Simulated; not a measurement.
Starting structure for O on the 1x1 (10-10) surface of wurtzite ZnO (cut with top plane O + Zn), one in a 2x1 cell, started at the site 'hollow O'.

```yaml
crystal:
  lattice:
    - [6.55898, 0.00000, 0.00000]
    - [0.00000, 5.29379, 0.00000]
    - [0.00000, 0.00000, 28.50000]
  atoms:
    - { symbol: O, position: [0.25000, 0.37743, 0.33452] }
    - { symbol: O, position: [0.75000, 0.37743, 0.33452] }
    - { symbol: Zn, position: [0.25000, 0.03125, 0.34633] }
    - { symbol: Zn, position: [0.75000, 0.03125, 0.34633] }
    - { symbol: O, position: [0.00000, 0.87215, 0.36753] }
    - { symbol: O, position: [0.50000, 0.87215, 0.36753] }
    - { symbol: Zn, position: [0.00000, 0.49479, 0.36289] }
    - { symbol: Zn, position: [0.50000, 0.49479, 0.36289] }
    - { symbol: O, position: [0.00000, 0.37176, 0.43285] }
    - { symbol: O, position: [0.50000, 0.37176, 0.43285] }
    - { symbol: Zn, position: [0.00000, 0.99599, 0.43628] }
    - { symbol: Zn, position: [0.50000, 0.99599, 0.43628] }
    - { symbol: O, position: [0.25000, 0.87015, 0.46746] }
    - { symbol: O, position: [0.75000, 0.87015, 0.46746] }
    - { symbol: Zn, position: [0.25000, 0.49048, 0.46515] }
    - { symbol: Zn, position: [0.75000, 0.49048, 0.46515] }
    - { symbol: O, position: [0.25000, 0.37015, 0.53254] }
    - { symbol: O, position: [0.75000, 0.37015, 0.53254] }
    - { symbol: Zn, position: [0.25000, 0.99048, 0.53485] }
    - { symbol: Zn, position: [0.75000, 0.99048, 0.53485] }
    - { symbol: O, position: [0.00000, 0.87176, 0.56715] }
    - { symbol: O, position: [0.50000, 0.87176, 0.56715] }
    - { symbol: Zn, position: [0.00000, 0.49599, 0.56372] }
    - { symbol: Zn, position: [0.50000, 0.49599, 0.56372] }
    - { symbol: O, position: [0.00000, 0.37215, 0.63247] }
    - { symbol: O, position: [0.50000, 0.37215, 0.63247] }
    - { symbol: Zn, position: [0.00000, 0.99479, 0.63711] }
    - { symbol: Zn, position: [0.50000, 0.99479, 0.63711] }
    - { symbol: O, position: [0.25000, 0.87743, 0.66548] }
    - { symbol: O, position: [0.75000, 0.87743, 0.66548] }
    - { symbol: Zn, position: [0.25000, 0.53125, 0.65367] }
    - { symbol: Zn, position: [0.75000, 0.53125, 0.65367] }
    - { symbol: O, position: [0.12500, 0.76302, 0.69706] }
```

Computed with PBE (plane waves to 420 eV, PAW).

Model: 33-atom slab, 9.4 Å thick at the start under the adsorbate (thin: gaps and levels are the slab's own), 3x4x1 mesh, Fermi-Dirac 0.01 eV, dipole correction, 16 atoms held, the rest relaxed; no symmetry held; spin-polarised, no spin-orbit, no U, no dispersion correction. Held atoms (counted from 1): 1, 2, 3, 4, 5, 6, 7, 8, 9, 10, 11, 12, 13, 14, 15, 16.

Problem. Which atoms move most when this structure relaxes, how far, and what energy is gained?

Solution. the energy falls by 1.83 eV; the adsorbate paired with a surface O atom. At the end it is bonded to O + Zn. In PBE it is, or lies within 0.03 eV of, the lowest of the starts that converged. Moves over a fifth of the largest (Å, atoms counted from 1):…

| atom | Δx | Δy | Δz |
|---|---|---|---|
| O33 | 0.82 | -0.06 | 0.21 |
| Zn31 | 0.00 | -0.40 | 0.39 |
| O29 | 0.00 | 0.42 | 0.06 |

Path of the relaxation:

```json
[
 {"step": "1", "E − E_final (eV)": "1.835"},
 {"step": "2", "E − E_final (eV)": "0.989"},
 {"step": "3", "E − E_final (eV)": "0.432"},
 {"step": "4", "E − E_final (eV)": "0.222"},
 {"step": "6", "E − E_final (eV)": "0.063"},
 {"step": "7", "E − E_final (eV)": "0.006"},
 {"step": "8", "E − E_final (eV)": "0.001"},
 {"step": "9", "E − E_final (eV)": "0.000"}
]
```
